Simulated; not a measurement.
Some atoms of an NVE trajectory of LiCl (rock salt), cell Li32Cl32, with the crystal as the starting point [in the run: it stayed crystalline; mean temperature 442 K (target 440 K); density 1.88 g/cm³, volume +10 % from the start crystal's]; time step 1.5 fs, velocity Verlet. Method: PBE (plane waves, PAW). On the run's last frame a denser k-mesh moved the forces by 0.004 eV/Å rms, the static pressure by -0.11 GPa and the free energy by -3 meV/atom, which is about how far such values are converged.

```json
[
 {"atom": "Li10", "mass (u)": "6.940", "x y z (Å)": "0.44537 2.64093 8.27797", "v (Å/fs)": "-0.001455 -0.003816 -0.000523", "F (eV/Å)": "-0.0496 -0.0348 -0.1946"},
 {"atom": "Cl23", "mass (u)": "35.450", "x y z (Å)": "0.27460 5.15733 2.63297", "v (Å/fs)": "-0.000524 0.000141 -0.003036", "F (eV/Å)": "-0.0233 0.2629 0.2855"},
 {"atom": "Cl29", "mass (u)": "35.450", "x y z (Å)": "2.88710 5.30339 5.20355", "v (Å/fs)": "-0.001124 -0.004008 0.001059", "F (eV/Å)": "-0.3224 -0.1872 0.0718"},
 {"atom": "Cl64", "mass (u)": "35.450", "x y z (Å)": "5.46381 8.35457 5.27533", "v (Å/fs)": "0.001457 -0.002651 0.005453", "F (eV/Å)": "-0.1345 -0.7101 -0.0651"}
]
```

### Question
Give their positions one step later.

### Answer
x' = x + vΔt + FΔt²/(2m), with 1 eV/(Å·u) = 0.0096485 Å/fs².
```json
[
 {"atom": "Li10", "x' y' z' (Å)": "0.44311 2.63515 8.27688"},
 {"atom": "Cl23", "x' y' z' (Å)": "0.27381 5.15763 2.62851"},
 {"atom": "Cl29", "x' y' z' (Å)": "2.88531 5.29732 5.20516"},
 {"atom": "Cl64", "x' y' z' (Å)": "5.46596 8.35037 5.28349"}
]
```
